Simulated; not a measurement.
For rock-salt CsH, PBEsol (PAW) gives:

| Item | Value |
|---|---|
| lattice parameter a | 6.253 Å |
| band gap | 2.06 eV |

What does r²SCAN+rVV10 (plane waves, PAW) give for the same quantities?


- lattice constant a: 6.285 Å (grows by 0.5 %)
- band gap: 2.54 eV (grows by 0.48 eV)

Changes are worked out from the printed values.

Unless a cell is named, each level is at its own relaxed cell (PBEsol 30.56, r²SCAN+rVV10 31.03 Å³/atom).

Spin–orbit coupling is included only where a level's name says +SOC; with heavier elements it mostly lowers gaps and can invert bands. Density-functional gaps are differences of (generalised) Kohn–Sham levels.

The program's density-functional and Hartree–Fock values are scalar-relativistic unless marked +SOC, with PAW data made under PBE.
